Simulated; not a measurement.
Consider the formation energy of SiN (P6₃/mmc) from the elements. Reaction: Si (diamond) + 1/2 N2 (gas) → SiN (P6₃/mmc). The sign is products less reactants. The value is per atom of the solid.

SiN (P6₃/mmc), 8 atoms in the cell; this is a structure built by hand that this text hasn't matched to a measured one, k-point mesh 18×18×4 on the run's own vectors.
```
CELL_PARAMETERS angstrom
      2.88844     0.00000     0.00000
     -1.44422     2.50146     0.00000
      0.00000     0.00000    12.74458
ATOMIC_POSITIONS crystal
  Si 0.33333 0.66667 0.34461
  Si 0.66667 0.33333 0.84461
  Si 0.66667 0.33333 0.65539
  Si 0.33333 0.66667 0.15539
  N  0.66667 0.33333 0.38806
  N  0.33333 0.66667 0.88806
  N  0.33333 0.66667 0.61194
  N  0.66667 0.33333 0.11194
```

Si (diamond, Fd-3m), 2 atoms in the cell, k-point mesh 10×10×10 on the run's own vectors. Conventional cell: a = 5.421 Å, b = 5.421 Å, c = 5.421 Å, α = 90.00°, β = 90.00°, γ = 90.00°.

An isolated N2 molecule (singlet) in a box of 11 × 11 × 13 Å.

All numbers come from an electronic-structure code, plane waves with PAW, the program's default PAW set, cutoff 420 eV, 500 eV for r2SCAN. The structures are at rest with PBE+D3(BJ); other levels are single points on them. HSE06 runs on coarser k-point meshes, mended by the PBE difference between the two meshes. Neutral cells; Fermi-Dirac smearing of at most 0.05 eV in the solids, energies taken to zero width. The lattices are those relaxed with PBE+D3(BJ), so at other levels the solids can be strained, which adds to the spread. A dispersion term (D3(BJ), or D4 for r2SCAN) was computed beside these levels and is taken off wherever the name lacks it. Static lattices, no vibrational contributions. Cells are local rest points, mostly with their start's symmetry.

### Question
What is the computed value (PBE)?

### Answer
-0.66 eV/atom, for Si (diamond) + 1/2 N2 (gas) → SiN (P6₃/mmc).

### Question
How does the value move with the functional?

### Answer
```json
[
 {"Level": "PBE+D3(BJ)", "value (eV/atom)": "-0.76", "less PBE": "-0.10"},
 {"Level": "r2SCAN+D4", "value (eV/atom)": "-0.87", "less PBE": "-0.21"},
 {"Level": "HSE06", "value (eV/atom)": "-0.74", "less PBE": "-0.08"}
]
```

The levels span 0.21 eV/atom, from r2SCAN+D4 (-0.87) to PBE (-0.66).
